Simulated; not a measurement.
This concerns the reaction energy. Reaction: Nb (bcc) + 1/2 H2 (gas) + 3/2 O2 (gas) → NbHO3 (Pmm2). A negative value means that the right-hand side lies lower.

NbHO3 (Pmm2), 40 atoms in the cell, a perfect crystal on lattice vectors that match the other cells'; orthorhombic cell: a = 8.128 Å, b = 7.634 Å, c = 8.204 Å; a perovskite-like framework of corner-sharing oxygen octahedra with Nb off their centres, and H added; this is a structure built by hand that this text hasn't matched to a measured one; spin state with r2SCAN: run without spin, k-point mesh 3×3×3 on the run's own vectors.

Nb (bcc, Im-3m), 1 atom in the cell; spin state with r2SCAN: run without spin, k-point mesh 26×26×26 on the run's own vectors. Conventional cell: a = 3.304 Å, b = 3.304 Å, c = 3.304 Å, α = 90.00°, β = 90.00°, γ = 90.00°.

An isolated H2 molecule (singlet) in a box of 11 × 11 × 13 Å.

An isolated O2 molecule (triplet) in a box of 11 × 11 × 13 Å.

Computed with an electronic-structure code (plane waves, PAW), the program's default PAW set, cutoff 420 eV for HSE06 and 500 eV for r2SCAN. The structures are at rest with r2SCAN; other levels are single points on them. HSE06 runs on coarser k-point meshes, mended by the r2SCAN difference between the two meshes. Some cells are metallic or hold partly filled levels, where a hybrid on a coarse mesh is less sure. Neutral cells; Fermi-Dirac smearing of at most 0.10 eV in the solids, energies taken to zero width. The lattices are those relaxed with r2SCAN, so at other levels the solids can be strained. A dispersion term (D3(BJ), or D4 for r2SCAN) was computed beside these levels and is taken off wherever the name lacks it. Nuclei at rest; no vibrational terms. The structures are the rest points that the relaxations reached, not proven lowest. The d electrons get no Hubbard U.

Q: Give the value at the level HSE06.

A: -10.75 eV, for Nb (bcc) + 1/2 H2 (gas) + 3/2 O2 (gas) → NbHO3 (Pmm2).

The program is an electronic-structure code.
